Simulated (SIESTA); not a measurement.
**Worked example: self-consistent single point of BaCd₂P₂ (P-3m1, 5 atoms in the cell) in SIESTA**

Method of the run: LDA PW92, numerical atomic orbitals DZP, PseudoDojo LDA standard norm-conserving potentials (rewritten from UPF to PSML) run with SIESTA.

Input:

```
# files in the folder: Ba.psml Cd.psml P.psml (PseudoDojo LDA standard)
SystemName  Ba(CdP)2
SystemLabel ba(cdp)2

NumberOfAtoms                5
NumberOfSpecies              3
%block ChemicalSpeciesLabel
  1 56 Ba
  2 48 Cd
  3 15 P
%endblock ChemicalSpeciesLabel
LatticeConstant              1.0 Ang
%block LatticeVectors
     4.395047000    0.000000000    0.000000000
    -2.197523000    3.806222000    0.000000000
     0.000000000    0.000000000    7.542509000
%endblock LatticeVectors
AtomicCoordinatesFormat      Bohr
%block AtomicCoordinatesAndAtomicSpecies
     0.000000000    0.000000000    0.000000000  1
     4.152722035    2.397569986    5.269293716  2
    -0.000003523    4.795147164    8.983982586  2
     4.152722035    2.397569986   10.427269345  3
    -0.000003523    4.795147164    3.826006958  3
%endblock AtomicCoordinatesAndAtomicSpecies

XC.functional                LDA
XC.authors                   PW92
PAO.BasisSize                DZP
PAO.EnergyShift              0.01 Ry
MeshCutoff                   300 Ry
%block kgrid.MonkhorstPack
    5   0   0  0.0
    0   5   0  0.0
    0   0   3  0.0
%endblock kgrid.MonkhorstPack
OccupationFunction           FD
ElectronicTemperature        10.0 meV

MaxSCFIterations             150
SCF.Mixer.Method             Pulay
SCF.Mixer.Weight             0.1
SCF.Mixer.History            8
SCF.DM.Tolerance             1.0E-04
Diag.ParallelOverK           true
WriteForces                  true
Charge.Mulliken              end
```

Log, with long lists cut:

```
reinit: Reading from file input.fdf

reinit: System Name: Ba(CdP)2
reinit: System Label: ba(cdp)2

coor:   Atomic-coordinates input format  =     Cartesian coordinates
coor:                                            (in Bohr units)

siesta: Atomic coordinates (Bohr) and species
siesta:      0.00000   0.00000   0.00000  1        1
siesta:      4.15272   2.39757   5.26929  2        2
siesta:     -0.00000   4.79515   8.98398  2        3
siesta:      4.15272   2.39757  10.42727  3        4
siesta:     -0.00000   4.79515   3.82601  3        5

siesta: System type = bulk

initatomlists: Number of atoms, orbitals, and projectors:      5    73    90

siesta: ******************** Simulation parameters ****************************
redata: Spin configuration                          = none
redata: Time-Reversal Symmetry                      = T
redata: Number of Atomic Species                    =        3
redata: Mesh Cutoff                                 =   300.0000 Ry
redata: Net charge of the system                    =     0.0000 |e|
redata: Min. number of SCF Iter                     =        0
redata: Max. number of SCF Iter                     =      150
redata: SCF convergence failure will abort job
redata: SCF mix quantity                            = Hamiltonian
redata: Mix DM or H after convergence               =   F
redata: Recompute H after scf cycle                 =   F
redata: Mix DM in first SCF step                    =   T
redata: No kicks to SCF
redata: DM Mixing Weight for Kicks                  =     0.5000
redata: Require Harris convergence for SCF          =   F
redata: Harris energy tolerance for SCF             =     0.000100 eV
redata: Require DM convergence for SCF              =   T
redata: DM tolerance for SCF                        =     0.000100
redata: Require EDM convergence for SCF             =   F
redata: EDM tolerance for SCF                       =     0.001000 eV
   [... lines left out ...]
diag: Parallel distribution                         =     1 x     1
diag: Used triangular part                          = Lower
diag: Absolute tolerance                            =  0.100E-15
diag: Orthogonalization factor                      =  0.100E-05
diag: Memory factor                                 =  1.0000

superc: Internal auxiliary supercell:     5 x     5 x     3  =      75
superc: Number of atoms, orbitals, and projectors:    375   5475   6750

                        Single-point calculation

superc: Internal auxiliary supercell:     5 x     5 x     3  =      75
superc: Number of atoms, orbitals, and projectors:    375   5475   6750

outcell: Unit cell vectors (Ang):
        4.395047    0.000000    0.000000
       -2.197523    3.806222    0.000000
        0.000000    0.000000    7.542509

outcell: Cell vector modules (Ang)   :    4.395047    4.395046    7.542509
outcell: Cell angles (23,13,12) (deg):     90.0000     90.0000    120.0000
outcell: Cell volume (Ang**3)        :    126.1750
new_DM -- step:     1
Initializing Density Matrix...

Attempting to read DM from file... Failed...
DM filled with atomic data:

InitMesh: MESH = 40 x 40 x 80 = 128000
InitMesh: Mesh cutoff (required, used) =   300.000   305.235 Ry

stepf: Fermi-Dirac step function
        iscf     Eharris(eV)        E_KS(eV)     FreeEng(eV)     dDmax    Ef(eV) dHmax(eV)
   scf:    1   -10638.076190   -10668.747137   -10668.747137  1.477893 -3.791215 16.097227
   scf:    2   -10679.634087   -10674.613524   -10674.613524  0.122607 -3.629475 10.821233
   scf:    3   -10681.181165   -10679.086163   -10679.086163  0.252244 -3.606679  1.892095
   scf:    4   -10679.167347   -10679.268204   -10679.268204  0.124151 -3.588889  1.416883
   scf:    5   -10679.369542   -10679.365893   -10679.365893  0.049826 -3.583667  0.400930
   scf:    6   -10679.379916   -10679.375851   -10679.375851  0.025530 -3.524696  0.101089
   [... 2 lines left out ...]
   scf:    9   -10679.376497   -10679.376197   -10679.376197  0.002342 -3.684703  0.061376
   scf:   10   -10679.376352   -10679.376312   -10679.376312  0.002218 -3.700521  0.002970
   scf:   11   -10679.376313   -10679.376313   -10679.376313  0.000186 -3.699706  0.000511
   scf:   12   -10679.376312   -10679.376312   -10679.376312  0.000033 -3.699513  0.001260
   scf:   13   -10679.376313   -10679.376313   -10679.376313  0.000046 -3.699830  0.000018
SCF Convergence by DM+H criterion
max |DM_out - DM_in|         :     0.0000461205
max |H_out - H_in|      (eV) :     0.0000177351
SCF cycle converged after 13 iterations

Using DM_out to compute the final energy and forces

siesta: E_KS(eV) =           -10679.3763

siesta: E_KS - E_eggbox =    -10679.3763

siesta: Atomic forces (eV/Ang):
     1    0.000000    0.000000    0.000000
     2   -0.000020    0.000012    0.370512
     3    0.000020   -0.000012   -0.370512
     4   -0.000021    0.000012   -0.236933
     5    0.000021   -0.000012    0.236933
   Tot   -0.000000   -0.000000    0.000000
   Max    0.370512
   Res    0.160589    sqrt( Sum f_i^2 / 3N )
   Max    0.370512    constrained

Stress tensor Voigt[x,y,z,yz,xz,xy] (kbar):       36.04       36.04       34.03       -0.00        0.00       -0.00
(Free)E + p*V (eV/cell)   -10682.1618
Target enthalpy (eV/cell)   -10679.3763

siesta: Program's energy decomposition (eV):
siesta: Ebs     =     -1774.206980
siesta: Eions   =     15647.760016
siesta: Ena     =      2446.794108
siesta: Ekin    =      3659.066087
siesta: Enl     =       370.124598
siesta: Eso     =         0.000000
siesta: Edftu   =         0.000000
siesta: DEna    =        90.393430
siesta: DUscf   =         2.791646
siesta: DUext   =         0.000000
siesta: Ex      =     -1464.090671
siesta: Ec      =      -136.695494
siesta: Exc     =     -1600.786165
siesta: Eharris =    -10679.376313
siesta: Etot    =    -10679.376313
siesta: FreeEng =    -10679.376313

siesta: Atomic forces (eV/Ang):
siesta:      1    0.000000    0.000000    0.000000
siesta:      2   -0.000020    0.000012    0.370512
siesta:      3    0.000020   -0.000012   -0.370512
siesta:      4   -0.000021    0.000012   -0.236933
siesta:      5    0.000021   -0.000012    0.236933
siesta: ----------------------------------------
siesta:    Tot   -0.000000   -0.000000    0.000000

siesta: Stress tensor (static) (eV/Ang**3):
siesta:     0.022493   -0.000000    0.000000
siesta:    -0.000000    0.022493   -0.000000
siesta:     0.000000   -0.000000    0.021243

siesta: Cell volume =        126.175047 Ang**3

siesta: Pressure (static):
   [... lines left out ...]
siesta:         -35.37033283        -28.78381655  kBar
   [... lines left out ...]
               6px
   1  9.261   1.983   0.651  -0.090   1.993   1.977   1.993   0.271   0.211
              0.271

Species: Cd
Atom  Qatom  Qorb
               4s      5s      5s      4py     4pz     4px     5py     5pz
               5px     4dxy    4dyz    4dz2    4dxz    4dx2-y2 4dxy    4dyz
               4dz2    4dxz    4dx2-y2
   2 19.712   1.999   0.915  -0.050   2.006   2.007   2.006   0.343   0.344
              0.343   1.899   1.936   1.888   1.936   1.899   0.057   0.031

              0.064   0.031   0.057
   3 19.712   1.999   0.915  -0.050   2.006   2.007   2.006   0.343   0.344
              0.343   1.899   1.936   1.888   1.936   1.899   0.057   0.031

              0.064   0.031   0.057

Species: P
Atom  Qatom  Qorb
               3s      3s      3py     3pz     3px     3py     3pz     3px
               3Pdxy   3Pdyz   3Pdz2   3Pdxz   3Pdx2-y2
   4  5.658   1.522   0.086   1.361   1.491   1.361  -0.092  -0.140  -0.092
              0.036   0.030   0.032   0.030   0.036
   5  5.658   1.522   0.086   1.361   1.491   1.361  -0.092  -0.140  -0.092
              0.036   0.030   0.032   0.030   0.036

mulliken: Qtot =       60.000

Mulliken Atomic Populations:
Atom #   charge [q] valence [e]  Species
     1     0.739447    9.260553  Ba
     2     0.288380   19.711620  Cd
     3     0.288380   19.711620  Cd
     4    -0.658104    5.658104  P
     5    -0.658104    5.658104  P
 Total    -0.000000
```

The run converged in 13 iterations.

The starting cell comes from a database of computed structures (which also holds hypothetical and non-ambient phases and stackings), without a prior relaxation at this level. Its lattice was rescaled by a random factor within 2.5 % of one. Values carry the incompleteness of an atom-centred basis. With a pressure of about -4 GPa the cell is away from its equilibrium volume at this level.

Cost on one core of a shared machine: roughly 40 s.
